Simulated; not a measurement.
Output of an unnamed-code run (abridged):

```
WARN dft: RAYON_NUM_THREADS=1 ignored (pool sized by the plan → 1); use --threads N
Pseudopotentials: kind: paw
Pseudopotential: Cr, paw, valence charge 14
Pseudopotential: Ca, paw, valence charge 10
Pseudopotential: N, paw, valence charge 5
Crystal: 12 atoms, lattice volume = 165.392 Å³
Basis set: ecut = 420 eV, 3223 PW (Γ), exchange–correlation on 80×80×90 points (8 copies of the dense FFT grid, shifted against one another)
Bands: 64, of which v1, the nominal top of the filled ones, is band 49 counted from 1 (48 counted from 0)
Symmetry: 2 space group operations
Space group: P-1 (ITA 2), of the structure as read, at distance tolerance 5.5e-5 Å
Magnetic group: BNS 2.4 (UNI 4), of the structure as read, at distance tolerance 5.5e-5 Å
k-points: 14 of 27
PAW frozen core: Cr, regenerated for the run's functional, and the local potential with it
PAW frozen core: Ca, regenerated for the run's functional, and the local potential with it
PAW frozen core: N, regenerated for the run's functional, and the local potential with it
Initial density: superposition of atomic densities (chi_scale 0.1, normalization cell, long waves kept (reshape's long-wave potential 0.02 eV rms))
Starting moments: Σ|m| = 6 μB on 2 of 12 sites
Initial wavefunctions: pseudopotential atomic-orbital guess
Eigensolver: davidson
Functional: x = pbesol(κ = 0.804, μ = 0.12345679012345678), c = pbesol(β = 0.046)
SCF iter   1: F=—  HF=-16167.782892 eV  |F-HF|=—  |Δ(HF+E_count)|=         —  Δρ=1.48e-1 (↑1.48e-1 ↓4.24e-2)  dr2=5.72e1  dr2_m=7.93e0  M=0.312 μB ∫|m|=2.031 μB  β_m=0.30  ethr=3.10e-3  ⟨swp⟩=9.6  Hψ=8356  notcnv=0
Mixer restart at iter 1: flushing history
all-band conjugate gradients solve this SCF's bands
preconditioner: auto → Kerker (q_TF=auto, 2.500 Å⁻¹)
spin=Collinear: Kerker preconditioning applied to the charge; magnetization (m = ρ↑ − ρ↓) channel mixes plain (no charge-response kernel on spin).
SCF iter   2: F=—  HF=-16160.125652 eV  |F-HF|=—  |Δ(HF+E_count)|=    7.66e0  Δρ=8.29e-2 (↑8.29e-2 ↓4.60e-2)  dr2=8.82e0  dr2_m=5.43e0  M=0.061 μB ∫|m|=0.946 μB  β_m=0.42  ethr=3.10e-3  ⟨swp⟩=5.0  Hψ=4368  notcnv=0  defer=210
   [... lines left out ...]
Mixer restart at iter 17: flushing history
SCF iter  18: F=—  HF=-16157.326817 eV  |F-HF|=—  |Δ(HF+E_count)|=         —  Δρ=3.04e-5 (↑3.04e-5 ↓3.02e-5)  dr2=7.70e-6  dr2_m=1.26e-11  M=0.000 μB ∫|m|=0.000 μB  β_m=0.69  ethr=1.00e-12  ⟨swp⟩=2.3  Hψ=2298  notcnv=0
SCF iter  19: F=—  HF=-16157.326821 eV  |F-HF|=—  |Δ(HF+E_count)|=   4.39e-6  S|Δr|=   2.45e-8  Δρ=7.90e-5 (↑7.89e-5 ↓7.90e-5)  dr2=5.23e-5  dr2_m=4.89e-12  M=0.000 μB ∫|m|=0.000 μB  β_m=0.45  ethr=1.00e-12  ⟨swp⟩=4.5  Hψ=4972  notcnv=0  recentre
SCF iter  20: F=—  HF=-16157.326816 eV  |F-HF|=—  |Δ(HF+E_count)|=   5.07e-6  S|Δr|=   1.34e-8  Δρ=8.70e-6 (↑8.70e-6 ↓8.61e-6)  dr2=5.45e-7  dr2_m=5.86e-12  M=0.000 μB ∫|m|=0.000 μB  β_m=0.42  ethr=1.00e-12  ⟨swp⟩=4.1  Hψ=4862  notcnv=0
SCF iter  21: F=-16157.326816 eV  HF=-16157.326816 eV  |F-HF|=1.50e-8  |Δ(HF+E_count)|=   6.60e-8  S|Δr|=   1.47e-9  Δρ=2.86e-6 (↑2.86e-6 ↓2.86e-6)  dr2=3.33e-8  dr2_m=3.34e-12  M=0.000 μB ∫|m|=0.000 μB  ethr=1.00e-12  ⟨swp⟩=2.1  Hψ=6220  notcnv=0
SCF 1 converged in 21 iterations: F = -16157.326816 eV  dr2 = 3.33e-8
WARN: the starting moments were not kept: the SCF closed with an absolute magnetisation of 4.1e-6 μB, where they sum to 6 μB in size (2 sites) …
Stability not checked (fill_not_monotonic)
SCF converged after 21 iterations
Magnetization: 0.0000 μB (49.0000 up, 49.0000 down)
Absolute magnetization: 0.0000 μB (∫|ρ↑−ρ↓|, with the PAW one-centre terms)
Spin contamination: 0.0000 ħ² per cell (⟨S²⟩ above its minimum at these occupations)
Per-site moments (μB) at R_I (Å): [(7.000186945922539e-7, 0.7018597754177558), (7.000186945449659e-7, 0.7018597754177557), (1.8458480481608497e-9, 1.0007799056367368), (1.8458480629393977e-9, 1.000779905636737), (-9.40473417002997e-10, [...]
Free energy (F): -16157.326816 eV
F+E_penalty+E_count: -16157.326817 eV  (lagrangian_ev)
Harris-Foulkes:  -16157.326816 eV  (|F-HF|=1.50e-8)
Internal energy: -16157.326816 eV  (E = F + TS)
E sigma→0 (E₀):  -16157.326816 eV
Fermi energy:    10.187469 eV
Smearing:        width narrowed from 0.2000 eV (input) to 0.1070 eV after iteration 17, whose occupations did not sum to the number of electrons (Fermi level …
Step filling:    the computed levels leave a gap of 0.8164 eV = 7.6 smearing widths
   [... lines left out ...]
  max |Σ_I F_I| component: 0.00e0 eV/Å
--- Stress (GPa, compression-positive) ---
       -4.396953       0.246138       0.170323
        0.246137      -5.775192      -0.134697
        0.170325      -0.134695      -5.513969
  P = ⅓ Tr σ = -5.2287 GPa (-52.287 kbar)
  The stress holds the Pulay correction. Without it, at fixed plane waves, as pw.x and ABINIT print it: P = -5.5847 GPa
--- Band table (eV; the first three rows and the last of 28) ---
  k-point 0 ↑: bands = ["-62.1986", "-62.1464", "-34.0449", "-34.0075", "-33.8325", "-33.4645", "-33.4580", "-33.3997", "-30.1859", "-30.1574", "-29.8426", "-29.8294", "-11.4947", "-11.4815", "-11.4357", "-11.3994", "-11.3171", "-11.2190", [...]
  k-point 1 ↑: bands = ["-62.1986", "-62.1464", "-34.0450", "-34.0075", "-33.8322", "-33.4646", "-33.4583", "-33.3996", "-30.1800", "-30.1632", "-29.8414", "-29.8307", "-11.4898", "-11.4633", "-11.4513", "-11.3694", "-11.2984", "-11.2723", [...]
  k-point 2 ↑: bands = ["-62.1986", "-62.1464", "-34.0449", "-34.0075", "-33.8323", "-33.4643", "-33.4583", "-33.3997", "-30.1850", "-30.1582", "-29.8413", "-29.8307", "-11.5105", "-11.4791", "-11.4310", "-11.3804", "-11.3248", "-11.2205", [...]
  k-point 13 ↓: bands = ["-62.1986", "-62.1464", "-34.0451", "-34.0074", "-33.8324", "-33.4650", "-33.4580", "-33.3997", "-30.1758", "-30.1648", "-29.8427", "-29.8311", "-11.5142", "-11.4597", "-11.4302", "-11.4249", "-11.3159", "-11.2615", [...]
```

The structure:

```xyz
12
Lattice="5.5565 0.0000 0.0000 2.5104 5.1399 0.0000 2.3694 0.9466 5.7910" Properties=species:S:1:pos:R:3 pbc="T T T"
Cr     3.8402     3.0288     4.6896
Cr     6.5960     3.0578     1.1014
Ca     6.5868     4.1575     3.9148
Ca     3.8494     1.9290     1.8762
Ca     3.7118     5.0723     1.1363
Ca     6.7244     1.0142     4.6547
N      4.3058     1.3910     4.3624
N      6.1304     4.6955     1.4287
N      3.5702     3.9949     3.3154
N      6.8660     2.0916     2.4757
N      2.5901     3.1115     0.0429
N      7.8461     2.9750     5.7482
```
Moments meant for the start (each program seeds them in its own way; μB, in the order of the atoms Cr Cr Ca Ca Ca Ca N N N N N N): 3.0 3.0 0.0 0.0 0.0 0.0 0.0 0.0 0.0 0.0 0.0 0.0.

**Question.** Write an input that gives this output.

**Answer.** Other spellings and defaults could give the same log, and not every line can be read from it. The input that was run (DFT, PBEsol, plane waves, default PAW files made with PBE):

Unnamed-code input:
```yaml
# Ca2CrN3
crystal:
  lattice:
    - [5.556500, 0.000000, 0.000000]
    - [2.510352, 5.139924, 0.000000]
    - [2.369357, 0.946604, 5.791045]
  atoms:
    - { symbol: Cr, position: [0.146970, 0.440120, 0.809810], spin: 3.0 }
    - { symbol: Cr, position: [0.853030, 0.559880, 0.190190], spin: 3.0 }
    - { symbol: Ca, position: [0.587970, 0.684370, 0.676010] }
    - { symbol: Ca, position: [0.412030, 0.315630, 0.323990] }
    - { symbol: Ca, position: [0.154830, 0.950710, 0.196220] }
    - { symbol: Ca, position: [0.845170, 0.049290, 0.803780] }
    - { symbol: N, position: [0.394100, 0.131900, 0.753300] }
    - { symbol: N, position: [0.605900, 0.868100, 0.246700] }
    - { symbol: N, position: [0.094900, 0.671800, 0.572500] }
    - { symbol: N, position: [0.905100, 0.328200, 0.427500] }
    - { symbol: N, position: [0.190100, 0.604000, 0.007400] }
    - { symbol: N, position: [0.809900, 0.396000, 0.992600] }
basis:
  ecutwfc: 420.0
kpoints:
  mp_grid: { grid: [3, 3, 3], shift: [0.5, 0.5, 0.5] }
hamiltonian:
  xc: pbesol
  pseudopotentials: { kind: paw }
magnetization:
  spin_polarized: true
scf:
  occupations: { method: cold, width: 0.2 }
output:
  forces: true
  eigenvalues: true
  stress: true
```

The starting cell comes from a database of published, mostly measured structures (it also holds non-ambient and calculated ones), without a prior relaxation at this level. The starting moments vanished: the run ended non-magnetic, which need not be the lowest state. The program warned that a starting moment was not kept. With a pressure of about -5 GPa the cell is away from its equilibrium volume at this level. The unnamed code's pressure includes its estimate of the finite-basis (Pulay) stress. The shifted mesh does not hold Γ, so a gap read on it misses any band edge there.

The unnamed code is a first-principles code.
